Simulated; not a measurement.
Surface energy of the (10-12) surface of hcp Mg in its 1x1 cell, outermost plane spacing 0.63 Å in the ideal cut (one of several cuts of this face), worked from total energies, which count from the potentials' own zero.

Computed with PBEsol, at the PBE geometry (plane waves to 420 eV, PAW).

Set-up: 12 atoms, 10.1 Å thick at the start (thin: gaps and levels are the slab's own); mesh 12x5x1; 0.1 eV smearing; dipole correction on; single point; on the structure that PBE left under its start's symmetry; no spin, no spin-orbit, no U.

```csv
quantity,value
"slab, Mg12",-22942.1550 eV
"bulk cell, Mg2, on the slab's in-plane mesh",-3824.0978 eV
area of one face,24.263 Å²
```

Q: What surface energy follows, as the mean over the slab's two faces?

A: the slab holds N = 6 bulk cells, so E(slab) − N·E(bulk) = 2.432 eV. Divided by 2A = 48.53 Å² this is 50.1 meV/Å², and with 1 eV/Å² = 16.02 J/m², γ = 0.80 J/m².
